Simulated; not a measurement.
Base system: ZrSiO₄ (space group I4_1/amd, No. 141; a = 6.616 Å, c = 5.977 Å).

All numbers come from PBEsol/PAW, no SOC.

Before the change:

Pressure: 0.00 GPa

Modification: an isotropic linear strain of −2.18 %, atoms relaxed at fixed cell.

Task: What does the calculation give for the pressure and largest internal atomic displacement after the change?

Result: The pressure (mean of the normal stresses, compression positive) goes from zero to 17.10 GPa; the largest internal atomic displacement amounts to 0.015 Å.

Stability against distortions was not tested.
